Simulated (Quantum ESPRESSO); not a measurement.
Quantum ESPRESSO run on a (001) slab of Pd (cut from a parent of space group no. 225; 4 atoms in the cell): self-consistent single point.

Method: PBE, GBRV 1.5 ultrasoft (PBE) pseudopotentials (plane waves; Quantum ESPRESSO).

The change in words: lattice scaled in the plane by 0.98. Reference geometry:
```xyz
4
Lattice="2.7148 0.0000 0.0000 -2.7148 2.7148 0.0000 0.0000 0.0000 21.8760" Properties=species:S:1:pos:R:3 pbc="T T T"
Pd     0.0000     0.0000     9.9587
Pd     1.3574     1.3574     8.0000
Pd     0.0000     0.0000    13.8760
Pd     1.3574     1.3574    11.9173
```

Reference input (self-consistent single point, DFT, PBE, plane waves, GBRV 1.5 ultrasoft (PBE) pseudopotentials): ecutwfc = 40 Ry; ecutrho = 320 Ry; occupations = smearing; smearing = fermi-dirac; degauss = 0.0036749 Ry; potentials = {Pd: pd_pbe_v1.4.uspp.F.UPF}; K_POINTS = automatic 11 11 1 0 0 0; conv_thr = 1e-10 Ry; mixing_beta = 0.3. This run's input differs from it in these lines:

```diff
@@ -25,4 +25,4 @@
 CELL_PARAMETERS angstrom
-   2.71482700     0.00000000     0.00000000
-  -2.71482700     2.71482700     0.00000000
+   2.66053000     0.00000000     0.00000000
+  -2.66053000     2.66053000     0.00000000
    0.00000000     0.00000000    21.87600000
```

Log, with long lists cut:

```
     Self-consistent Calculation

     iteration #  1     ecut=    40.00 Ry     beta= 0.30

     negative rho (up, down):  3.075E-01 0.000E+00

     total energy              =    -790.37960684 Ry
     estimated scf accuracy    <      12.94421175 Ry

     iteration #  2     ecut=    40.00 Ry     beta= 0.30

     negative rho (up, down):  3.087E-01 0.000E+00

     total energy              =    -791.21055475 Ry
     estimated scf accuracy    <      45.43622522 Ry

     iteration #  3     ecut=    40.00 Ry     beta= 0.30

     negative rho (up, down):  3.097E-01 0.000E+00

     total energy              =    -794.54209219 Ry
     estimated scf accuracy    <       2.16848025 Ry

   [... 12 blocks of this kind left out ...]

     iteration # 16     ecut=    40.00 Ry     beta= 0.30

     negative rho (up, down):  3.124E-01 0.000E+00

     total energy              =    -794.69293775 Ry
     estimated scf accuracy    <          2.6E-10 Ry

     iteration # 17     ecut=    40.00 Ry     beta= 0.30

     negative rho (up, down):  3.124E-01 0.000E+00
     End of self-consistent calculation

     the Fermi energy is     4.0064 ev

!    total energy              =    -794.69293775 Ry
     estimated scf accuracy    <          1.9E-11 Ry
     smearing contrib. (-TS)   =      -0.00523852 Ry
     internal energy E=F+TS    =    -794.68769922 Ry

     convergence has been achieved in  17 iterations

     negative rho (up, down):  3.124E-01 0.000E+00

     Forces acting on atoms (cartesian axes, Ry/au):

     atom    1 type  1   force =     0.00000000   -0.00000000   -0.00566873
     atom    2 type  1   force =     0.00000000    0.00000000   -0.02869711
     atom    3 type  1   force =     0.00000000    0.00000000    0.02869711
     atom    4 type  1   force =     0.00000000    0.00000000    0.00566873

     Total force =     0.041368     Total SCF correction =     0.000007

     negative rho (up, down):  3.124E-01 0.000E+00
          total   stress  (Ry/bohr**3)                   (kbar)     P=       50.16
   0.00034920   0.00000000   0.00000000           51.37        0.00        0.00
   0.00000000   0.00034920   0.00000000            0.00       51.37        0.00
   0.00000000   0.00000000   0.00032452            0.00        0.00       47.74

   JOB DONE.
```

The run converged in 17 iterations. Against the reference run the free energy rises by 33.0 meV/atom and the largest force goes from 0.372 to 0.738 eV/Å.

The starting cell comes from a database of computed structures (which also holds hypothetical and non-ambient phases and stackings), without a prior relaxation at this level. The slab is cut from that crystal, and its faces are unrelaxed. Its lattice was rescaled in the plane by a random factor within 2.5 % of one. For this run, on top of that: lattice scaled in the plane by 0.98. Spin polarisation is off.

Cost on one core of a shared machine: roughly 90 s.
